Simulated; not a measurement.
**PBE-D3(BJ) against r2SCAN+rVV10: SnSe2, uniaxial strain ε_yy = +1.69 %**

Base system: SnSe$_{2}$ in the CdI2 type structure (space group P-3m1, No. 164; a = 3.840 Å, c = 6.006 Å; layered, stacked along the Cartesian z axis). Axes: x lies along a and z along c of the hexagonal cell.

(Cell as relaxed with PBE-D3(BJ).)

Levels (PAW): PBE-D3(BJ) (420 eV, no spin-orbit coupling); r2SCAN+rVV10 (500 eV, no SOC).

Each level relaxes its own structure.

| base | PBE-D3(BJ) | r2SCAN+rVV10 |
|---|---|---|
| volume per atom | 25.57 Å³ | 26.33 Å³ |
| lattice parameter a | 3.840 Å | 3.826 Å |
| band gap | 0.36 eV | 0.94 eV |

Perturbation: uniaxial strain ε_yy = +1.69 %, all other strain components held at zero; the atoms relax in the strained cell.

```tsv
quantity	PBE-D3(BJ)	r2SCAN+rVV10
energy relative to the base (free energy F)	+2.3 meV/atom	[?]
shortest interatomic distance	2.734 Å	[?]
smallest direct gap	0.67 eV	[?]
shift of the gap caused by the change	-0.03 eV	[?]
```

**Question.** What does r2SCAN+rVV10 give?

**Answer.** 
- energy relative to the base (free energy F), r2SCAN+rVV10: +2.5 meV/atom
- shortest interatomic distance, r2SCAN+rVV10: 2.716 Å
- smallest direct gap, r2SCAN+rVV10: 1.34 eV
- shift of the gap caused by the change, r2SCAN+rVV10: -0.06 eV

PBE-D3(BJ)'s shortest interatomic distance lies 0.018 Å above r2SCAN+rVV10's (0.6 %); PBE-D3(BJ)'s smallest direct gap lies 0.67 eV below r2SCAN+rVV10's; PBE-D3(BJ)'s shift of the gap caused by the change lies 0.03 eV above r2SCAN+rVV10's. Neither level is exact; r2SCAN+rVV10 is the comparison here, not a measurement.

Gaps are read on the SCF mesh and a high-symmetry path. Stability against distortions was not tested.
